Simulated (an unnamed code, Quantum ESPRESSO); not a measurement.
A Quantum ESPRESSO input for a self-consistent single point of Y2Ge3 (P-6m2, 5 atoms in the cell) (DFT, PBEsol, spin-orbit coupling, plane waves, PSlibrary fully relativistic PAW (PBE) pseudopotentials):

```fortran
&control
    calculation = 'scf'
    prefix = 'run'
    outdir = './work'
    pseudo_dir = './'
    tprnfor = .true.
    tstress = .true.
/
&system
    ibrav = 0
    nat = 5
    ntyp = 2
    ecutwfc = 45
    ecutrho = 270
    occupations = 'smearing'
    smearing = 'fd'
    degauss = 0.0073499
    noncolin = .true.
    lspinorb = .true.
    input_dft = 'pbesol'
/
&electrons
    conv_thr = 1.0e-11
    mixing_beta = 0.7
/
ATOMIC_SPECIES
Y     88.9058  Y.rel-pbe-spn-kjpaw_psl.1.0.0.UPF
Ge    72.6300  Ge.rel-pbe-n-kjpaw_psl.1.0.0.UPF
CELL_PARAMETERS angstrom
   4.3924300206     0.0000000000     0.0000000000
  -2.1962150103     3.8039559822     0.0000000000
   0.0000000000     0.0000000000     7.1072900000
ATOMIC_POSITIONS crystal
Y     0.0000000000    0.0000000000    0.7299300000
Y     0.0000000000    0.0000000000    0.2700700000
Ge    0.3333333333    0.6666666667    0.0000000000
Ge    0.6666666667    0.3333333333    0.5000000000
Ge    0.6666666667    0.3333333333    0.0000000000
K_POINTS automatic
7 7 4  0 0 0
```

**Question.** Write the same calculation as an input for the unnamed code.

**Answer.** This is the input that was run; spellings and numerical settings could be chosen otherwise.

Unnamed-code input:
```yaml
# Y2Ge3
crystal:
  lattice:
    - [4.392430, 0.000000, 0.000000]
    - [-2.196215, 3.803956, 0.000000]
    - [0.000000, 0.000000, 7.107290]
  atoms:
    - { symbol: Y, position: [0.000000, 0.000000, 0.729930] }
    - { symbol: Y, position: [0.000000, 0.000000, 0.270070] }
    - { symbol: Ge, position: [0.333333, 0.666667, 0.000000] }
    - { symbol: Ge, position: [0.666667, 0.333333, 0.500000] }
    - { symbol: Ge, position: [0.666667, 0.333333, 0.000000] }
kpoints:
  mp_grid:
    grid: [7, 7, 4]
hamiltonian:
  xc: pbesol
  pseudopotentials:
    paw: { folder: ./paw }
    kind: paw_fr
magnetization:
  noncollinear: true
  spin_orbit: true
scf:
  occupations:
    method: fermi_dirac
    width: 0.0073 Ry
output:
  forces: true
  eigenvalues: true
  stress: true
```

Basis, cutoffs, solver keys and any potentials are the target program's own. This input uses DFT, PBEsol with spin-orbit coupling, plane waves, PAW files made with PBE. The width in Ry is rounded to four decimals.

The starting cell comes from a database of computed structures (which also holds hypothetical and non-ambient phases and stackings), without a prior relaxation at this level.
